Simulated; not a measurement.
# (Sr,Ca)TiO3: CaSr3Ti4O12

A 20-atom cell of (Sr,Ca)TiO3 started in the perovskite structure, site fractions Sr 0.750, Ca 0.250, short-range order -0.33 among the nearest mixed sites (0 is random, a negative value favours unlike neighbours), space group P1 at the end.

Level of theory: PBE (plane waves to 420 eV, PAW). Scalar-relativistic, without spin–orbit coupling; the runs are not spin-polarised; PBE gaps are too small against experiment. Its k-point mesh 4×4×3, Fermi–Dirac width 0.01 eV.

* **volume per atom**: 12.16 Å³
* **O–Sr bonds (within 1.22 times the sum of covalent radii)**: 2.794 Å on average, from 2.553 to 3.134 (36)
* **Sr–Ti bonds (within 1.22 times the sum of covalent radii)**: 3.409 Å on average, from 3.364 to 3.457 (24)
* **O–Ti bonds (within 1.22 times the sum of covalent radii)**: 1.986 Å on average, from 1.869 to 2.125 (24)
* **Ca–Ti bonds (within 1.22 times the sum of covalent radii)**: 3.398 Å on average, from 3.273 to 3.557 (8)
* **check of the structure type**: not passed: over a tenth of the atoms count other neighbours than the ideal type within 1.2 times their shortest bond (scaled by covalent radii), so no mixing enthalpy is given
* **PBE gap over the mesh and listed points off it**: 2.47 eV

```xyz
20
Lattice="3.9190 3.9323 0.0013 -3.9281 3.9414 0.0105 -0.0092 0.0117 7.8755" Properties=species:S:1:pos:R:3 pbc="T T T"
Sr     0.0205    -0.0599    -0.0569
Ca     0.1129    -0.1748     3.8184
Sr     0.0134     3.8860    -0.0335
Sr     0.0282     3.8633     3.9280
Ti     1.9960     1.8884     1.9360
Ti     1.9907     1.9099     5.8374
Ti    -1.9204     1.8737     1.9469
Ti    -1.9377     1.8987     5.8548
O      1.7666     1.8399     0.0729
O      2.1337     2.1905     3.9946
O     -1.8403     2.1210     0.0776
O     -2.2193     1.8903     3.9981
O     -1.8434     3.9585     2.1937
O     -2.1782     3.9798     5.7709
O      1.7077     3.9515     1.8899
O      1.9987     3.9705     6.0945
O     -0.0527     1.7493     2.2583
O     -0.0662     2.1201     5.8075
O     -0.0569     6.1164     1.8993
O     -0.0717     5.8102     6.1426
```
